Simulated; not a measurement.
The reference is SiC (space group P6_3mc, No. 186; a = 3.0781 Å, c = 10.0760 Å).

Method: Kohn–Sham DFT with the PBEsol functional, run with PAW and 420 eV plane waves, without spin-orbit coupling.

Base values:

```
Property                 Value
-------------------  ---------
Smallest direct gap    3.24 eV
Pressure             -0.01 GPa
```

Now apply this change: the cell is scaled by 0.9925 in all directions; the atoms relax in the strained cell.

How does this affect the mean deformation potential ΔEg/Δln V of the fundamental gap (indirect, Γ to M), energy relative to the base, smallest direct gap and pressure?

The mean deformation potential ΔEg/Δln V of the fundamental (indirect) gap is -0.2 eV; the energy increases by 3.7 meV/atom; the smallest direct gap increases by 0.01 eV (3.24 eV → 3.25 eV); the pressure (mean of the normal stresses, compression positive) rises by 5.24 GPa (-0.01 GPa → 5.23 GPa).

Whether these cells are dynamically stable was not tested.
